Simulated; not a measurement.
Take PbI2 in the CdI2 type structure (space group P-3m1, No. 164; a = 4.560 Å, c = 7.054 Å) as the base.

Calculations: r2SCAN+rVV10 (PAW; 500 eV plane waves; spin-orbit coupling left out).

One change was made to it. Results:

The energy rises by 30 meV/atom; the band gap goes up by 0.09 eV to 2.68 eV; the volume per atom increases by 4.81 Å³ to 47.15 Å³; the gap between layers comes out as 4.14 Å; the layer repeat distance is 7.92 Å.

**Question.** Which of these changes matches the shifts?
A) two layers a cell, second turned by 180° and shifted by [0, 0], start P6_3/mmc
B) one layer a cell, next layer shifted by [0, 0], start P-3m1
C) one layer a cell, next layer shifted by [1/3, 1/3], start R-3m
D) two layers a cell, second shifted by [1/3, 1/3], start P-3m1

**Answer.** A, two layers a cell, second turned by 180° and shifted by [0, 0], start P6_3/mmc. For comparison, the band gap in the other runs: one layer a cell, next layer shifted by [1/3, 1/3], start R-3m gives 2.60 eV; one layer a cell, next layer shifted by [0, 0], start P-3m1 gives 2.58 eV; two layers a cell, second shifted by [1/3, 1/3], start P-3m1 gives 2.69 eV.

Spin-orbit coupling is missing from the scalar runs, and it is large for I and Pb. Relaxations keep the symmetry of their start, so a distortion to a lower symmetry or another phase is not found.
